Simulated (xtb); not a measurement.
xtb 6.7.1, GFN2-xTB: Ti(OH)(NEt2)3 (CC[N](CC)[Ti]([OH])([N](CC)CC)[N](CC)CC), 48 atoms. The geometry is a generated start, not checked to be a minimum at this level.

```json
{
  "method": "GFN2-xTB",
  "--acc": "1 (default)",
  "--etemp (K)": "300 (default)",
  "detailed input (--input)": "none: ANC optimiser, Lindh (1995) Hessian, microcycle=20, maxdispl=1.0, hlow=0.01 (default)",
  "basis_functions": "105",
  "valence_electrons": "104"
}
```

Charge 0 and multiplicity 1 are set for this test and not shown to be the ground state.

The structure is relaxed from this start with --opt LEVEL for the levels crude, sloppy, loose, lax, normal, tight, vtight, extreme, once each. Up to the end of the extreme run atoms move by at most 0.19 Å along an axis.

Problem. Which level is enough to come within 1 meV of the tightest end point?

Solution. normal: 12 cycles against 22, ending 0.31 meV above.

| level | cycles | energy above the extreme run (meV) | gradient norm (eV/Å) |
|---|---|---|---|
| crude | 1 | 7.3 | 0.12 |
| sloppy | 1 | 7.3 | 0.12 |
| loose | 1 | 7.3 | 0.12 |
| lax | 1 | 7.3 | 0.12 |
| normal | 12 | 0.31 | 0.021 |
| tight | 17 | 0.041 | 0.014 |
| vtight | 22 | under 0.01 | 0.0022 |
| extreme | 22 | — | 0.0022 |
